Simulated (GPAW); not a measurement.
# One base run on BeO (P6_3mc, 8 atoms in the cell) and variants in LCAO mode with several settings moved together

```yaml
crystal:
  lattice:
    - [2.77708, 0.00000, 0.00000]
    - [-1.38854, 2.40502, 0.00000]
    - [0.00000, 0.00000, 9.09145]
  atoms:
    - { symbol: Be, position: [0.00000, 0.00000, 0.00000] }
    - { symbol: Be, position: [0.00000, 0.00000, 0.50000] }
    - { symbol: Be, position: [0.66667, 0.33333, 0.75018] }
    - { symbol: Be, position: [0.33333, 0.66667, 0.25018] }
    - { symbol: O, position: [0.00000, 0.00000, 0.81216] }
    - { symbol: O, position: [0.00000, 0.00000, 0.31216] }
    - { symbol: O, position: [0.66667, 0.33333, 0.56329] }
    - { symbol: O, position: [0.33333, 0.66667, 0.06329] }
```

Base run A: PBEsol, GPAW PAW datasets PBEsol (made by gpaw-setup) in GPAW, self-consistent single point.

Its settings: mode = pw; ecut = 950 eV; xc = PBEsol; kpts = 10 10 2; mesh shift (steps) = 0 0 0; occupations.name = methfessel-paxton; occupations.width = 0.272 eV; occupations.order = 1; nbands = -14; convergence.density = 1e-05 e/electron; symmetry.symmorphic = false; symmetry.tolerance = 0.0005; maxiter = 100.

The starting cell was generated: these elements placed on a structure prototype, without a prior relaxation; it need not be a known phase or ordering of this composition. Its lattice was rescaled by a random factor within 2.5 % of one.

ΔF is the free energy per atom less that of run A. A dash stands where there is no value to compare (another energy zero or no entropy term, no result, no spin, no clean gap, or a mesh too coarse for one). Absolute energies have different zeros for different potentials, functionals, Hubbard and dispersion terms and are not compared across them.

Run A gave: largest force (eV/Å) 0.196. It is an insulator too, but its gap isn't listed, since its empty bands were not converged.

Runs:
- B: mode: pw → lcao; ecut: 950 eV → default; nbands: -14 → default; h: default → 0.2 Å; basis: default → dzp [PBEsol, LCAO dzp]
- C: mode: pw → lcao; ecut: 950 eV → default; nbands: -14 → default; h: default → 0.2 Å; basis: default → szp(dzp) [PBEsol, LCAO szp(dzp)]

Problem. What does run B change against A?

Solution. The free energy goes up by 747 meV/atom and the largest force moves little (0.196 to 0.202 eV/Å).

Problem. What does run C change against A?

Solution. The free energy goes up by 923 meV/atom and the largest force goes from 0.196 to 0.232 eV/Å.

```json
[
 {"run": "A", "ΔF (meV/atom)": "0.00", "largest force (eV/Å)": "0.196", "gap on the mesh (eV)": "–"},
 {"run": "B", "ΔF (meV/atom)": "746.9", "largest force (eV/Å)": "0.202", "gap on the mesh (eV)": "6.375"},
 {"run": "C", "ΔF (meV/atom)": "923.1", "largest force (eV/Å)": "0.232", "gap on the mesh (eV)": "6.281"}
]
```

Left out of this page: 2 runs of the series unsound by tests on forces, stress, charge or solver warnings.
